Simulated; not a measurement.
Fluorite LaH2 was calculated with LDA (PAW).

Excerpt of the program's output:

```
WARN output.stress: scf.convergence.dr2_threshold = 1e-7 eV (the SCF's general default) is looser than the 3e-10 eV advised for a printed stress (1e-10 eV for …
Relaxation: its limit of steps is 80 (relax.max_steps)
Crystal: 3 atoms, lattice volume = 42.054 Å³
Basis set: ecut = 520 eV, 1139 PW (Γ), exchange–correlation on 60×60×60 points (8 copies of the dense FFT grid, shifted against one another)
Bands: 11, of which v1, the nominal top of the filled ones, is band 7 counted from 1 (6 counted from 0)
Symmetry: 48 space group operations
Space group: Fm-3m (ITA 225), of the structure as read, at distance tolerance 3.5e-5 Å
k-points: 195 of 5832
Initial density: superposition of atomic densities (chi_scale 0.1, normalization cell, long waves kept (reshape's long-wave potential 0.00 eV rms))
Functional: x = slater, c = lda
SCF iter   1: F=—  HF=-6110.108134 eV  |F-HF|=—  |Δ(HF+E_count)|=         —  Δρ=5.72e-2  dr2=1.48e0
SCF iter   2: F=—  HF=-6109.700335 eV  |F-HF|=—  |Δ(HF+E_count)|=   4.08e-1  Δρ=2.91e-2  dr2=4.34e-1
  ...
SCF iter   6: F=—  HF=-6109.530045 eV  |F-HF|=—  |Δ(HF+E_count)|=   4.27e-7  Δρ=1.65e-5  dr2=1.28e-7
SCF iter   7: F=-6109.530045 eV  HF=-6109.530045 eV  |F-HF|=1.32e-9  |Δ(HF+E_count)|=   4.88e-8  Δρ=2.01e-6  dr2=1.74e-9
SCF 1 converged in 7 iterations: F = -6109.530045 eV  dr2 = 1.74e-9
relax step   1: F+E_penalty+E_count = -6109.53004472 eV  Δ(F+E_penalty+E_count) = +0.000e0 eV  max|allowed force component| = 5.301e-19 eV/Å  Δτ_max = 0.0000 Å  (7 SCF iters, accepted)
SCF converged after 7 iterations
Free energy (F): -6109.530045 eV
Internal energy: -6109.522538 eV  (E = F + TS)
E sigma→0 (E₀):  -6109.526292 eV
Fermi energy:    9.602383 eV
--- Forces (eV/Å), atoms counted from 1 ---
  atom   1  La    -0.00000000    -0.00000000     0.00000000
  atom   2  H      0.00000000     0.00000000    -0.00000000
  atom   3  H      0.00000000    -0.00000000     0.00000000
--- Stress (GPa, compression-positive) ---
        1.459691       0.000000      -0.000000
       -0.000000       1.459691       0.000000
       -0.000000      -0.000000       1.459691
  P = ⅓ Tr σ = 1.4597 GPa (14.597 kbar)
```

**Question.** Write an input file that could have produced this run (the log leaves some choices open).

**Answer.** One answer among several that fit: 
Input:
```yaml
crystal:
  lattice:
    - [0.0, 2.760108003, 2.760108003]
    - [2.760108003, 0.0, 2.760108003]
    - [2.760108003, 2.760108003, 0.0]
  atoms:
    - { symbol: La, position: [0.0, 0.0, 0.0] }
    - { symbol: H, position: [0.75, 0.75, 0.75] }
    - { symbol: H, position: [0.25, 0.25, 0.25] }
basis:
  ecutwfc: 520
  ecutrho_ratio: 4
  xc_grid: 2
kpoints:
  mp_grid: { grid: [18, 18, 18] }
hamiltonian:
  xc: lda
  dispersion: none
  pseudopotentials: { paw: { folder: ./paw }, kind: paw }
scf:
  occupations: { method: fermi_dirac, width: 0.05 }
output:
  forces: true
  stress: true
  eigenvalues: true
relax:
  f_tol: 0.004
  escape_saddle: false
  max_steps: 80
```

The cell is one volume of an energy–volume scan, off the minimum.

The PAW data were made under PBE.

Note: the relaxation could not lower the start's symmetry, so the cell can be a saddle point above a distorted one. Note: the volume lies 7 % below that of the published cell.

The result took roughly 19 core-seconds.

The program is an electronic-structure code.
